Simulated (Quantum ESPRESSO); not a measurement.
A self-consistent single point of a (001) slab of SrO (cut from a parent of space group no. 225; 4 atoms in the cell) with Quantum ESPRESSO.

Method of the run: PBEsol, GBRV 1.5 ultrasoft (PBESOL) pseudopotentials (plane waves; Quantum ESPRESSO).

```
SrO
1.0
    3.63043     0.00000     0.00000
   -3.63043     3.63043     0.00000
    0.00000     0.00000    16.56719
O Sr
2 2
Direct
  0.00000   0.50000   0.57748
  0.00000   0.00000   0.42252
  0.00000   0.00000   0.57748
  0.00000   0.50000   0.42252
```

Reference input (self-consistent single point, DFT, PBEsol, plane waves, GBRV 1.5 ultrasoft (PBESOL) pseudopotentials): ecutwfc = 40 Ry; ecutrho = 200 Ry; occupations = smearing; smearing = fermi-dirac; degauss = 0.0036749 Ry; potentials = {O: o_pbesol_v1.2.uspp.F.UPF, Sr: sr_pbesol_v1.uspp.F.UPF}; K_POINTS = automatic 4 4 1 0 0 0; conv_thr = 1e-09 Ry; mixing_beta = 0.4. This run's input differs from it in these lines:

```diff
@@ -12,4 +12,4 @@
     ntyp = 2,
-    ecutwfc = 40,
-    ecutrho = 200,
+    ecutwfc = 24,
+    ecutrho = 120,
     occupations = 'smearing',
```

Log, with long lists cut:

```
     Self-consistent Calculation

     iteration #  1     ecut=    24.00 Ry     beta= 0.40

     negative rho (up, down):  1.288E-01 0.000E+00

     total energy              =    -204.44875973 Ry
     estimated scf accuracy    <       1.68320133 Ry

     iteration #  2     ecut=    24.00 Ry     beta= 0.40

     negative rho (up, down):  1.302E-01 0.000E+00

     total energy              =    -204.86112857 Ry
     estimated scf accuracy    <       0.33732125 Ry

     iteration #  3     ecut=    24.00 Ry     beta= 0.40

     negative rho (up, down):  1.325E-01 0.000E+00

     total energy              =    -204.89304666 Ry
     estimated scf accuracy    <       0.03534201 Ry

   [... 7 blocks of this kind left out ...]

     iteration # 11     ecut=    24.00 Ry     beta= 0.40

     negative rho (up, down):  1.332E-01 0.000E+00

     total energy              =    -204.89610293 Ry
     estimated scf accuracy    <          2.4E-09 Ry

     iteration # 12     ecut=    24.00 Ry     beta= 0.40

     negative rho (up, down):  1.332E-01 0.000E+00
     End of self-consistent calculation

     the Fermi energy is     1.0393 ev

!    total energy              =    -204.89610292 Ry
     estimated scf accuracy    <          1.1E-10 Ry
     smearing contrib. (-TS)   =      -0.00000000 Ry
     internal energy E=F+TS    =    -204.89610292 Ry

     convergence has been achieved in  12 iterations

     negative rho (up, down):  1.332E-01 0.000E+00

     Forces acting on atoms (cartesian axes, Ry/au):

     atom    1 type  1   force =     0.00000000    0.00000000   -0.02384863
     atom    2 type  1   force =     0.00000000    0.00000000    0.02384863
     atom    3 type  2   force =     0.00000000    0.00000000   -0.00195424
     atom    4 type  2   force =     0.00000000    0.00000000    0.00195424

     Total force =     0.033840     Total SCF correction =     0.000035

     negative rho (up, down):  1.332E-01 0.000E+00
          total   stress  (Ry/bohr**3)                   (kbar)     P=      -87.85
  -0.00062574   0.00000000   0.00000000          -92.05        0.00        0.00
   0.00000000  -0.00062574   0.00000000            0.00      -92.05        0.00
   0.00000000   0.00000000  -0.00054003            0.00        0.00      -79.44

   JOB DONE.
```

The run converged in 12 iterations. Against the reference run the free energy goes up by 469 meV/atom, the largest force moves little (0.621 to 0.613 eV/Å) and the gap on the mesh goes from 2.435 to 2.266 eV.

The starting cell has typed, rounded lattice constants, without a prior relaxation at this level. The slab is cut from that crystal, and its faces are unrelaxed. Its lattice was rescaled by up to half a per cent. Spin polarisation is off, though cut faces can carry moments; a gap of a slab can lie between surface states.
